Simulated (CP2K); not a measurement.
**A short convergence ladder for Ca (Fm-3m, 1 atom in the cell)**

```yaml
crystal:
  lattice:
    - [3.95749, 0.00000, 0.00000]
    - [1.97875, 3.42729, 0.00000]
    - [1.97875, 1.14243, 3.23128]
  atoms:
    - { symbol: Ca, position: [0.00000, 0.00000, 0.00000] }
```

Base method: PBEsol, GPW, DZVP-MOLOPT-PBE-GTH basis, GTH-PBE potentials (POTENTIAL_UZH) (CP2K).

Base settings: CUTOFF = 500 Ry; REL_CUTOFF = 50 Ry; SMEAR/METHOD = GAUSSIAN; SIGMA = 0.1 eV; KPOINTS/SCHEME = MONKHORST-PACK 5 5 5; XC_FUNCTIONAL = PBE:PBESOL; Ca/BASIS_SET = DZVP-MOLOPT-PBE-GTH-q10; Ca/POTENTIAL = GTH-PBE-q10; METHOD = GPW; EPS_DEFAULT = 1e-11.

Core times come from one kind of shared machine, to one figure; runs under 30 s give none.

**The size of a vacancy's supercell**

On Ca (Fm-3m, 2 atoms in the cell), and larger cells.

Steps: 2 x 1 x 1 supercell, one Ca atom taken out, nothing relaxed; 2 x 2 x 1 supercell, one Ca atom taken out, nothing relaxed; and so on, with the mesh thinned in proportion.

Only quantities that move along the ladder and can be compared are tabulated.

| atoms | unrelaxed vacancy energy (eV) | core time / last (rough) |
|---|---|---|
| 2 | 0.790 | – |
| 4 | 1.064 | 0.3 |
| 8 | 1.080 | 0.5 |
| 12 | 1.084 | 0.6 |
| 18 | 1.062 | 1 |

Smallest size that holds the unrelaxed vacancy energy within 0.05 eV of the last step, with all finer ones: 4, at about 0.3 of the last step's time; the step before is off by 0.27 eV.

On the base run: the starting cell has typed, rounded lattice constants, without a prior relaxation at this level. Its lattice was rescaled by up to half a per cent. Values carry the incompleteness of an atom-centred basis. The potentials were made for another functional than the one used.
